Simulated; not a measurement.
```yaml
crystal:
  lattice:
    - [3.02767, 0.00000, 0.00000]
    - [-1.51383, 2.62204, 0.00000]
    - [0.00000, 0.00000, 40.36534]
  atoms:
    - { symbol: Cd, position: [0.00000, 0.00000, 0.00000] }
    - { symbol: Cd, position: [0.33333, 0.66667, 0.07143] }
    - { symbol: Cd, position: [0.00000, 0.00000, 0.14286] }
    - { symbol: Cd, position: [0.33333, 0.66667, 0.21429] }
    - { symbol: Cd, position: [0.00000, 0.00000, 0.28571] }
    - { symbol: Cd, position: [0.33333, 0.66667, 0.35714] }
    - { symbol: Cd, position: [0.66667, 0.33333, 0.42857] }
    - { symbol: Cd, position: [0.00000, 0.00000, 0.50000] }
    - { symbol: Cd, position: [0.66667, 0.33333, 0.57143] }
    - { symbol: Cd, position: [0.00000, 0.00000, 0.64286] }
    - { symbol: Cd, position: [0.66667, 0.33333, 0.71429] }
    - { symbol: Cd, position: [0.00000, 0.00000, 0.78571] }
    - { symbol: Cd, position: [0.66667, 0.33333, 0.85714] }
    - { symbol: Cd, position: [0.33333, 0.66667, 0.92857] }
```

All values below come from PBE (plane waves to 420 eV, PAW). No spin–orbit coupling. Its k-point mesh 27×27×3, Fermi–Dirac width 0.1 eV.

Task: This stack holds a planar fault. Which, and at what energy?

Result: 2 × I2 fault in 2H of Cd, layers hhhhhcchhhhhcc; about 30 mJ/m² each.
